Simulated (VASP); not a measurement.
NbN: energy against volume

NbN (rock salt, Fm-3m, 10.783 Å³/atom and stress up to 0.13 GPa in the relaxed cell, cube axes along x, y and z) under an equal strain ε along all three axes. PBE in VASP (plane waves, PAW), 600 eV, 18×18×18 Γ-centred mesh, Methfessel-Paxton smearing 0.10 eV; ions are relaxed, or left where forces stay under 0.02 eV/Å, within the symmetry of each cell.

Here V stands for volume and E for E less E0.

```
volume (Å³/atom)  E less E0 (meV/atom)  pressure (GPa)
----------------  --------------------  --------------
10.1484                          40.72           21.21
10.3046                          22.65           15.31
10.4623                          10.01            9.81
10.6216                           2.55            4.67
10.7825                           0.00           -0.13
10.9451                           2.11           -4.58
11.1093                           8.67           -8.73
11.2751                          19.45          -12.59
11.4425                          34.21          -16.17
11.7824                              ?               ?
```

**Question.** Using the third-order Birch-Murnaghan form, a cubic in V^(-2/3), estimate the missing E at V = 11.7824 from the other rows, showing the fit.

**Answer.** With u = V^(-2/3) - 0.205, the rows have u = 0.008338, 0.006177, 0.004049, 0.001954, -0.000110, -0.002144, -0.004148, -0.006122, -0.008067. Least squares gives E = 0.014 + 209.35·u + 555879·u² + 545253·u³. Residuals (row less fit): -0.002, 0.005, -0.001, 0.000, 0.002, -0.005, -0.001, 0.009, -0.004; standard error 0.005 (degrees of freedom: 5). Its minimum lies at u = -0.000188, so V0 = (0.204812)^(-3/2) = 10.79. There d²E/du² = 1111000 and d³E/du³ = 3272000, so B0 = (4/9) × 10.79^(-7/3) × 1111000 × 0.160218 = 308 GPa (the last factor turns the table's units into GPa), and B0' = 4 + (2/3) × 0.204812 × (3272000)/1111000 = 4.4. B0' rests on the cubic coefficient alone and has a standard error well under 0.1 from these residuals. At the withheld row, u = -0.011872, so E = 0.014 + 209.35 × (-0.011872) + 555879 × (-0.011872)² + 545253 × (-0.011872)³ = 74.964 meV/atom. The calculation gives 74.92 meV/atom, 0.044 meV/atom below the prediction (0.1 % of the range of E in the table). The row lies outside the fitted rows, so this is an extrapolation. The scatter of the fitted rows lies at the last printed digit.

In a metal these values are sensitive to mesh and smearing; energies are taken to zero smearing, stresses follow the free energy. The runs aren't spin-polarised. Other structures, which can take over under pressure, weren't tried. The same form fitted to the pressure column gives B0' = 4.4; series where the two differ by over 0.4 aren't shown. NbN is here the cubic δ form, which competes with hexagonal ones. VASP warned that the highest band is occupied at some k-points and advised more bands. Rows are the converged runs of the series near zero and its far end, less any whose ions stayed unrelaxed beside relaxed ones; series whose fitted rows scatter by over a few per cent of the range, as at a crossing or softening among them, aren't shown in this form.
